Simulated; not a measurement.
Antifluorite Na2O was calculated with PBE0 (plane waves, PAW).

Run with plane-wave cutoff 460 eV, 8×8×8 k mesh, Fermi–Dirac smearing 0.01 eV, scalar-relativistic PAW data made under PBE.

Computed at the level's own relaxed cell.

**Question.** What does this level give for the pressure derivative B′ of the bulk modulus, bulk modulus, lattice constant a, band gap and volume per atom?

**Answer.** 
- pressure derivative B′ of the bulk modulus = 4.2
- bulk modulus = 51.8 GPa
- lattice constant a = 5.508 Å
- band gap = 4.18 eV (on the SCF k mesh) (direct)
- volume per atom = 13.92 Å³/atom

Measured, for comparison: lattice constant a 5.55 Å, equilibrium volume per atom 14.25 Å³/atom (room temperature, not corrected to a static lattice; as tabulated in Shukla et al. (1998), arXiv:cond-mat/9803380). Computed (rounded) less measured: lattice constant a -0.8 %, equilibrium volume per atom -2.3 %. A static lattice is as a rule a little smaller and stiffer than an uncorrected measurement, which can account for part of this.

Static lattice: no zero-point or thermal effects.

Computing time: roughly 9 core-minutes.
